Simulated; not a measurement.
Step 2 of a relaxation of a melt-quenched model of amorphous Si30N40. It is a model cell: composition and starting density were chosen by hand, and all elements were melted together.

```
CELL_PARAMETERS angstrom
      9.11655     0.00000     0.00000
      0.00000     9.11655     0.00000
      0.00000     0.00000     9.11655
ATOMIC_POSITIONS crystal
  Si 0.54127 0.81075 0.08898
  Si 0.21193 0.67535 0.66017
  Si 0.67148 0.34300 0.74419
  Si 0.90571 0.16809 0.23810
  Si 0.06131 0.79893 0.98938
  Si 0.64869 0.69573 0.39308
  Si 0.23161 0.43653 0.40634
  Si 0.72792 0.86090 0.58785
  Si 0.28488 0.61158 0.11036
  Si 0.47664 0.59494 0.85558
  Si 0.00522 0.47545 0.17357
  Si 0.39749 0.35270 0.10831
  Si 0.98857 0.63028 0.47121
  Si 0.69388 0.40766 0.26483
  Si 0.45529 0.86925 0.66440
  Si 0.81090 0.91064 0.19040
  Si 0.93832 0.66865 0.76541
  Si 0.61776 0.15169 0.05215
  Si 0.26762 0.98119 0.14105
  Si 0.49730 0.46291 0.55592
  Si 0.90066 0.11400 0.66341
  Si 0.51804 0.12626 0.72832
  Si 0.66828 0.16318 0.45072
  Si 0.78323 0.61772 0.01591
  Si 0.20847 0.16496 0.63319
  Si 0.09032 0.94221 0.42980
  Si 0.03582 0.14441 0.95045
  Si 0.98293 0.39950 0.76328
  Si 0.35715 0.13595 0.34069
  Si 0.74834 0.92297 0.87676
  N  0.59539 0.51199 0.39500
  N  0.24349 0.98548 0.32872
  N  0.12467 0.98177 0.01906
  N  0.06297 0.06391 0.57724
  N  0.58358 0.32533 0.13571
  N  0.09754 0.75146 0.81251
  N  0.86565 0.80589 0.02692
  N  0.36057 0.49463 0.97202
  N  0.09895 0.63740 0.09988
  N  0.84608 0.30133 0.68614
  N  0.81837 0.52048 0.17301
  N  0.01266 0.27601 0.11278
  N  0.79940 0.78883 0.74664
  N  0.37396 0.72899 0.75781
  N  0.02526 0.54535 0.64344
  N  0.53229 0.09789 0.35602
  N  0.58920 0.22697 0.87112
  N  0.57992 0.50756 0.72345
  N  0.88995 0.06110 0.84864
  N  0.35344 0.04796 0.68186
  N  0.11762 0.25897 0.80007
  N  0.77866 0.08844 0.12882
  N  0.77961 0.03936 0.54067
  N  0.58824 0.96556 0.99816
  N  0.56939 0.26878 0.59259
  N  0.60728 0.96069 0.73310
  N  0.82218 0.71765 0.46509
  N  0.55600 0.79917 0.51985
  N  0.60303 0.66537 0.97917
  N  0.35467 0.79675 0.11490
  N  0.65949 0.80045 0.23644
  N  0.88503 0.52547 0.88138
  N  0.05132 0.48731 0.36016
  N  0.31507 0.52805 0.55445
  N  0.79627 0.27547 0.35735
  N  0.12029 0.76602 0.50409
  N  0.31558 0.46935 0.23812
  N  0.26569 0.25667 0.46604
  N  0.95255 0.98229 0.29846
  N  0.34225 0.16634 0.13962
```

All values below come from PBE, scalar-relativistic without spin-orbit coupling (plane waves to 420 eV, PAW). Sampling: the zone centre alone; Fermi-Dirac width 0.02 eV; no spin polarisation.

Predict the force on each atom.


| atom | Fx | Fy | Fz |
|---|---|---|---|
| Si1 | 0.00 | 0.14 | -0.12 |
| Si2 | -0.42 | -0.21 | 0.05 |
| Si3 | 0.31 | 0.40 | -0.13 |
| Si4 | -0.11 | 0.23 | 0.37 |
| Si5 | -0.05 | -0.03 | -0.22 |
| Si6 | -0.08 | -0.20 | -0.20 |
| Si7 | 0.05 | -0.12 | 0.18 |
| Si8 | -0.05 | 0.00 | 0.07 |
| Si9 | -0.06 | 0.21 | 0.05 |
| Si10 | -0.09 | 0.04 | -0.18 |
| Si11 | 0.11 | 0.04 | 0.11 |
| Si12 | 0.17 | 0.18 | -0.12 |
| Si13 | -0.19 | -0.09 | -0.32 |
| Si14 | 0.04 | -0.08 | 0.16 |
| Si15 | 0.05 | 0.11 | 0.20 |
| Si16 | -0.03 | -0.14 | 0.02 |
| Si17 | -0.15 | 0.40 | -0.12 |
| Si18 | -0.11 | -0.26 | 0.11 |
| Si19 | -0.11 | 0.01 | -0.20 |
| Si20 | -0.12 | 0.08 | -0.06 |
| Si21 | 0.17 | 0.06 | -0.08 |
| Si22 | -0.24 | 0.00 | -0.23 |
| Si23 | 0.16 | 0.01 | 0.16 |
| Si24 | -0.19 | 0.21 | 0.32 |
| Si25 | -0.10 | -0.15 | 0.21 |
| Si26 | -0.15 | -0.09 | -0.18 |
| Si27 | -0.12 | -0.09 | 0.02 |
| Si28 | -0.10 | -0.38 | 0.06 |
| Si29 | 0.47 | 0.07 | 0.44 |
| Si30 | 0.15 | 0.26 | 0.06 |
| N31 | -0.07 | -0.06 | -0.05 |
| N32 | 0.00 | 0.11 | 0.00 |
| N33 | 0.08 | -0.04 | 0.10 |
| N34 | 0.06 | 0.11 | -0.02 |
| N35 | -0.15 | -0.03 | 0.00 |
| N36 | 0.09 | -0.12 | 0.10 |
| N37 | 0.09 | -0.18 | -0.05 |
| N38 | 0.11 | 0.10 | 0.05 |
| N39 | 0.00 | 0.02 | 0.07 |
| N40 | -0.05 | 0.04 | 0.16 |
| N41 | 0.13 | 0.13 | -0.03 |
| N42 | -0.06 | 0.07 | -0.03 |
| N43 | 0.11 | -0.03 | -0.26 |
| N44 | 0.11 | -0.03 | 0.03 |
| N45 | 0.45 | 0.19 | 0.19 |
| N46 | -0.26 | -0.16 | -0.05 |
| N47 | 0.09 | 0.02 | 0.10 |
| N48 | -0.01 | -0.06 | 0.06 |
| N49 | -0.19 | -0.20 | 0.10 |
| N50 | -0.16 | 0.08 | -0.02 |
| N51 | 0.03 | 0.02 | -0.25 |
| N52 | 0.21 | -0.03 | -0.31 |
| N53 | 0.05 | 0.07 | -0.02 |
| N54 | -0.08 | 0.13 | 0.19 |
| N55 | 0.08 | -0.16 | 0.10 |
| N56 | -0.08 | -0.11 | -0.09 |
| N57 | 0.14 | 0.01 | -0.05 |
| N58 | 0.21 | -0.09 | 0.13 |
| N59 | 0.15 | 0.03 | -0.05 |
| N60 | -0.08 | -0.17 | -0.12 |
| N61 | 0.18 | 0.05 | -0.02 |
| N62 | -0.06 | -0.14 | -0.09 |
| N63 | 0.01 | 0.14 | -0.01 |
| N64 | -0.17 | 0.13 | -0.05 |
| N65 | 0.11 | -0.16 | -0.22 |
| N66 | -0.12 | 0.16 | 0.07 |
| N67 | -0.10 | -0.35 | -0.04 |
| N68 | 0.03 | 0.26 | -0.13 |
| N69 | 0.03 | -0.25 | 0.25 |
| N70 | -0.10 | -0.11 | -0.18 |
(forces in eV/Å)
